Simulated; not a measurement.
Cubic perovskite CsPbF3, treated with G0W0@PBEsol (plane waves, hard PAW, contour deformation).

The same calculation (at the measured cell, 21.772 Å³/atom) with different numerical settings; throughout: k mesh 2×2×2:

| run | response cutoff (eV) | empty bands | quasiparticle gap on the mesh (eV) | quasiparticle gap at Γ (eV) | rough time |
|---|---|---|---|---|---|
| 1 | 100 | 454 | 3.909 | 9.865 | 2 core-min |
| 2 | 150 | 834 | 4.068 | 9.949 | 6 core-min |
| 3 | 200 | 1284 | 4.192 | 10.034 | 20 core-min |
| 4 | 250 | 1795 | 4.277 | 10.105 | 30 core-min |
| 5 | 300 | 2360 | … | … | 70 core-min |

**Question.** Fill in the missing entries.

**Answer.** 
- 5, quasiparticle gap on the mesh (eV): 4.338
- 5, quasiparticle gap at Γ (eV): 10.159

In the column quasiparticle gap on the mesh (eV) the first row differs from the last by -0.429 and the next to last by -0.061.

The last row is no converged limit: other settings stay fixed.

Spin–orbit coupling is not included.

Note: filled d or f shells below the valence bands can shift G0W0 gaps through exchange with them, which wasn't tested here.
